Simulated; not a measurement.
```xyz
6
Lattice="4.5449 0.0000 0.0000 0.1154 5.4380 0.0000 0.3469 0.0120 7.8561" Properties=species:S:1:pos:R:3 pbc="T T T"
Se     1.3932     4.5790     7.7969
Te     3.7494     4.5776     3.8843
Se     4.3367     0.8545     6.9735
Se     1.9625     0.9362     2.9948
Te     1.9837     2.6812     4.9156
Te     4.0422     2.7273     0.9312
```

No spin polarisation.

All numbers come from r2SCAN (plane waves to 500 eV, PAW, spin-orbit coupling left out). k-mesh 7×6×4 (Γ-centred); smearing 0.05 eV (Fermi–Dirac).

Task: Predict the gap character and band gap.

Result: 
* **Gap character (in this cell's own zone, which can be folded)**: indirect, k = (0.143, -1/2, 0) → k = (0.286, -1/2, 0) in the run's primitive reciprocal basis
* **Band gap**: 0.90 eV

Each cell is one ordered arrangement of few atoms, which overstates ordering effects compared with a random alloy. With Te present, leaving out spin-orbit coupling can change the band edges. Whether these cells are dynamically stable was not tested. The cell was made from Se by this change: x(Te) = 0.5, 6 atoms, P1. No dispersion term is included, though the crystal is made of layers, chains or molecules, so its spacings can come out too wide.

The program is a quantum-chemistry and plane-wave code.
